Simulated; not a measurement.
## (AlN)n/(GaN)m (11-20) superlattices, wurtzite type

Atoms and period relaxed at a fixed in-plane lattice; gaps on the mesh and listed points. Materials are held in the type named, stable or not.

Computed with PBE (plane waves to 420 eV, PAW). No spin–orbit coupling; PBE gaps are too small against experiment.

```
n/m       in-plane lattice  period (Å)  PBE gap (eV)
--------  ----------------  ----------  ------------
(1) 1/3                AlN        6.51          2.44
(2) 2/4                AlN        9.72          2.54
(3) 3/1                AlN        6.34          3.44
(4) 3/5                AlN       12.93          2.51
(5) 4/4                AlN           ?             ?
(6) 5/1                AlN        9.47          3.61
(7) 7/1                AlN       12.60          3.68
(8) 7/7                AlN       22.49          2.46
(9) 8/2                AlN       15.81          3.38
(10) 7/7               GaN           ?          2.22
(11) 7/7               SiC       22.52          2.43
```

### Question
What belongs in the gaps?

### Answer

- (10) 7/7, period (Å): 22.02
- (5) 4/4, PBE gap (eV): 2.73
- (5) 4/4, period (Å): 12.85
